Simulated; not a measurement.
Consider the formation energy of Cu3Au (Cu3Au type, Pm-3m) from the elements. Reaction: Au (fcc) + 3 Cu (fcc) → Cu3Au (Cu3Au type). A negative value means that the right-hand side lies lower. The value is per atom of the solid.

Cu3Au (Cu3Au type, Pm-3m), 4 atoms in the cell; spin state with PBE: run without spin. Conventional cell: a = 3.7799 Å, b = 3.7799 Å, c = 3.7799 Å, α = 90.00°, β = 90.00°, γ = 90.00°.

Setting: static, neutral cells (PAW) whose structures rest at the PBE level. The program runs with its PAW set soft_1. Other levels take these structures. The lattices are those relaxed with PBE, so at other levels the solids can be strained, which adds to the spread. A dispersion term (D3(BJ), or D4 for r2SCAN) was computed beside these levels and is taken off wherever the name lacks it. Spin-orbit coupling is left out.

Measured enthalpy at 298 K, from tabulated formation enthalpies: -0.07 eV/atom (as tabulated in Nepal and co-workers, 2019, arXiv:1905.09348). It holds thermal and zero-point parts that the computed values lack, which would shift all levels alike, taken here as about 0.04 eV/atom at most.

**Question.** How far does each level (PBE, LDA, PBEsol, RPBE, r2SCAN) fall from the measured value, and which comes closest?

**Answer.** 
| Method | computed (eV/atom) | computed less measured |
|---|---|---|
| PBE | -0.04 | 0.03 |
| LDA | -0.04 | 0.03 |
| PBEsol | -0.04 | 0.03 |
| RPBE | -0.04 | 0.03 |
| r2SCAN | -0.04 | 0.03 |

PBE comes closest as the numbers stand, but a common shift within 0.04 eV/atom could hand that to LDA or PBEsol or RPBE or r2SCAN.
